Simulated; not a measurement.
## Several settings converged on SiNi (Pm, 8 atoms in the cell)

```xyz
8
Lattice="5.1570 0.0000 0.0000 0.0000 3.3313 0.0000 0.0000 0.0000 5.5865" Properties=species:S:1:pos:R:3 pbc="T T T"
Si     4.2343     2.4984     3.3031
Si     0.9226     0.8328     2.3334
Si     3.5011     0.8328     0.4599
Si     1.6558     2.4984     5.1266
Ni     2.6195     0.8328     3.8464
Ni     2.5375     2.4984     1.7401
Ni     5.1160     2.4984     1.0532
Ni     0.0410     0.8328     4.5333
```

Base method: PBE (plane waves, PAW).

Base settings: basis.ecutwfc = 420 eV; kpoints.mp_grid.grid = 6 8 5; hamiltonian.xc = pbe; hamiltonian.pseudopotentials = {kind: paw} (the program's default PAW files); scf.occupations.method = gaussian; scf.occupations.width = 0.1 eV.

The count of work is k-points × plane waves × bands × iterations; it is no time. 

**Shifted k-point meshes**

In this ladder: kpoints.mp_grid.shift = 0.5 0.5 0.5.

Only quantities that move along the ladder and can be compared are tabulated.

```csv
kpoints.mp_grid.grid,free energy less the last step's (meV/atom),pressure (GPa),largest difference of a force vector from the last step's (eV/Å),count of work / last
1 2 1,440.23,6.24,0.455,0.0033
2 2 1,325.77,5.56,0.253,0.0033
2 2 2,119.19,5.85,0.700,0.0067
3 4 2,-36.73,3.04,0.121,0.018
3 5 3,-7.79,3.31,0.040,0.044
10 16 10,0.00,3.45,0.000,1.0
```

Coarsest kpoints.mp_grid.grid that holds the pressure within 1 GPa of the last step, with all finer ones: 3 4 2, at 0.018 of the last step's count of work; the step before is off by 2.4 GPa.

Coarsest kpoints.mp_grid.grid that holds the forces within 0.02 eV/Å: not settled: the last two steps still differ by 0.040 eV/Å, over half the tolerance, so the ladder does not show it.

Coarsest kpoints.mp_grid.grid that holds the free energy within 5 meV/atom: not settled: the last two steps still differ by 7.8 meV/atom, over half the tolerance, so the ladder does not show it.

**The k-point mesh at a smearing width of 0.05 eV**

In this ladder: scf.occupations.width = 0.05 eV.

The second cell is the first with its lattice scaled by 0.98.

Only quantities that move along the ladder and can be compared are tabulated.

| kpoints.mp_grid.grid | free energy less the last step's (meV/atom) | energy of the compressed cell less the first (meV/atom) | pressure (GPa) | largest difference of a force vector from the last step's (eV/Å) | count of work / last |
|---|---|---|---|---|---|
| 3 4 2 | 29.63 | 43.78 | 3.66 | 0.081 | 0.041 |
| 4 5 3 | -2.90 | 43.14 | 3.51 | 0.042 | 0.071 |
| 5 7 5 | -1.66 | 42.42 | 3.36 | 0.037 | 0.18 |
| 7 11 7 | -0.14 | 42.84 | 3.45 | 0.007 | 0.51 |
| 9 13 8 | 0.00 | 42.63 | 3.41 | 0.000 | 1.0 |

Coarsest kpoints.mp_grid.grid that holds the energy of the compressed cell less the first within 1 meV/atom of the last step, with all finer ones: 4 5 3, at 0.071 of the last step's count of work; the step before is off by 1.1 meV/atom.

Coarsest kpoints.mp_grid.grid that holds the pressure within 0.2 GPa of the last step, with all finer ones: 4 5 3, at 0.071 of the last step's count of work; the step before is off by 0.25 GPa.

Coarsest kpoints.mp_grid.grid that holds the free energy within 5 meV/atom of the last step, with all finer ones: 4 5 3, at 0.071 of the last step's count of work; the step before is off by 30 meV/atom.

The energy difference between the two cells stays within 1 meV/atom of the last step's from 4 5 3 on, the total only from 7 11 7 on: much of the error is common to both cells and cancels.

**The mesh under tetrahedron occupations**

In this ladder: scf.occupations.method = tetrahedron; scf.occupations.width = default.

Only quantities that move along the ladder and can be compared are tabulated.

```csv
kpoints.mp_grid.grid,free energy less the last step's (meV/atom),pressure (GPa),largest difference of a force vector from the last step's (eV/Å),count of work / last
3 4 3,8.26,3.49,0.031,0.047
4 6 4,-3.81,3.35,0.029,0.12
6 10 6,0.01,3.43,0.009,0.36
10 15 9,0.00,3.43,0.000,1.0
```

Coarsest kpoints.mp_grid.grid that holds the forces within 0.02 eV/Å of the last step, with all finer ones: 6 10 6, at 0.36 of the last step's count of work; the step before is off by 0.029 eV/Å.

Coarsest kpoints.mp_grid.grid that holds the pressure within 0.05 GPa of the last step, with all finer ones: 6 10 6, at 0.36 of the last step's count of work; the step before is off by 0.08 GPa.

Coarsest kpoints.mp_grid.grid that holds the free energy within 2 meV/atom of the last step, with all finer ones: 6 10 6, at 0.36 of the last step's count of work; the step before is off by 3.8 meV/atom.

On the base run: the starting cell comes from a database of computed structures (which also holds hypothetical and non-ambient phases and stackings), without a prior relaxation at this level. Its lattice was rescaled by up to half a per cent. One atom was moved a little off its site on purpose. Spin polarisation is off. In the base run, with a pressure of about 3 GPa the cell is away from its equilibrium volume at this level. The program's pressure includes its estimate of the finite-basis (Pulay) stress.

Keys are those of the program.
